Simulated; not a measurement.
Subject: the energy of one form of C over another. The value is E(A) − E(B), in meV per atom.

A: C (fcc, Fm-3m), 1 atom in the cell; this is a structure built by hand that this text hasn't matched to a measured one, k-point mesh 16×16×16 on the run's own vectors.
```
C
1.0
    0.00000     1.61775     1.61775
    1.61775     0.00000     1.61775
    1.61775     1.61775     0.00000
C
1
Direct
  0.00000   0.00000   0.00000
```

B: C (graphite, P6₃/mmc), 4 atoms in the cell, k-point mesh 18×18×6 on the run's own vectors.
```xyz
4
Lattice="2.4650 0.0000 0.0000 -1.2325 2.1348 0.0000 0.0000 0.0000 6.7411" Properties=species:S:1:pos:R:3 pbc="T T T"
C      0.0000     0.0000     1.6853
C      0.0000     0.0000     5.0558
C      0.0000     1.4232     1.6853
C      1.2325     0.7116     5.0558
```

Plane-wave PAW calculations with the program, its PAW set soft_1, cutoff 500 eV. The structures are at rest with PBE+D3(BJ); other levels are single points on them. Neutral cells; Fermi-Dirac smearing of at most 0.05 eV in the solids, energies taken to zero width. The lattices are those relaxed with PBE+D3(BJ), so at other levels the solids can be strained. In A the neighbours sit at distances where D3(BJ) counts them only in part, and this count changes steeply with distance. That can distort A's relaxed volume, so the values hold for the lattice shown, not for the best fcc lattice of r2SCAN. A dispersion term (D3(BJ), or D4 for r2SCAN) was computed beside these levels and is taken off wherever the name lacks it. Space groups of crystals are read within 0.01 Å. Nuclei at rest; no vibrational terms. No phonons were computed, so the higher form may be unstable once its symmetry is let go.

What value does r2SCAN give?

4882 meV/atom for A less B, so C (graphite, P6₃/mmc) (B) lies lower.

How does the value move when the D4 dispersion term is added on the same structures?


| Functional | value (meV/atom) | less r2SCAN |
|---|---|---|
| r2SCAN+D4 | 4861 | -21 |

The levels shown span 21 meV/atom, from r2SCAN+D4 (4861) to r2SCAN (4882).
